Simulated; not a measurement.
We look at the formation energy of LiTaO3 (R3c) from the elements. Reaction: Ta (bcc) + Li (bcc) + 3/2 O2 (gas) → LiTaO3 (R3c). A negative value means that the right-hand side lies lower. The value is per atom of the solid.

LiTaO3 (R3c), 10 atoms in the cell, k-point mesh 8×8×8 on the run's own vectors.
```yaml
crystal:
  lattice:
    - [-2.59574, 4.49595, 0.00000]
    - [-5.19148, 0.00000, 0.00000]
    - [-2.59574, 1.49865, 4.64020]
  atoms:
    - { symbol: Li, position: [0.71810, 0.71810, 0.84571] }
    - { symbol: Li, position: [0.21810, 0.21810, 0.34571] }
    - { symbol: Ta, position: [0.00017, 0.00017, 0.99948] }
    - { symbol: Ta, position: [0.50017, 0.50017, 0.49948] }
    - { symbol: O, position: [0.77386, 0.13805, 0.70646] }
    - { symbol: O, position: [0.13805, 0.38163, 0.70646] }
    - { symbol: O, position: [0.38163, 0.77386, 0.70646] }
    - { symbol: O, position: [0.63805, 0.27386, 0.20646] }
    - { symbol: O, position: [0.88163, 0.63805, 0.20646] }
    - { symbol: O, position: [0.27386, 0.88163, 0.20646] }
```

Ta (bcc, Im-3m), 1 atom in the cell, k-point mesh 26×26×26 on the run's own vectors. Conventional cell: a = b = c = 3.3204 Å, α = β = γ = 90.00°.

Li (bcc, Im-3m), 1 atom in the cell, k-point mesh 24×24×24 on the run's own vectors. Conventional cell: a = b = c = 3.4393 Å, α = β = γ = 90.00°.

An isolated O2 molecule (triplet) in a box of 11 × 11 × 13 Å.

Plane-wave PAW calculations with the program, its default PAW set, cutoff 420 eV, 500 eV for r2SCAN. The structures are at rest with PBE; other levels are single points on them. HSE06 runs on coarser k-point meshes, mended by the PBE difference between the two meshes. Some cells are metallic or hold partly filled levels, where a hybrid on a coarse mesh is less sure. Neutral cells; Fermi-Dirac smearing of at most 0.10 eV in the solids, energies taken to zero width. The lattices are those relaxed with PBE, so at other levels the solids can be strained, which adds to the spread. A dispersion term (D3(BJ), or D4 for r2SCAN) was computed beside these levels and is taken off wherever the name lacks it. Static lattices, no vibrational contributions. The structures are the rest points that the relaxations reached, not proven lowest. The runs are scalar-relativistic, without spin-orbit coupling.

Problem. Predict the value from r2SCAN.

Solution. -2.94 eV/atom, for Ta (bcc) + Li (bcc) + 3/2 O2 (gas) → LiTaO3 (R3c).

Problem. What do the other levels give, and how wide is the spread?

Solution. 
```
Functional  value (eV/atom)  less r2SCAN
----------  ---------------  -----------
HSE06                 -2.81         0.13
```

The levels span 0.13 eV/atom, from r2SCAN (-2.94) to HSE06 (-2.81).
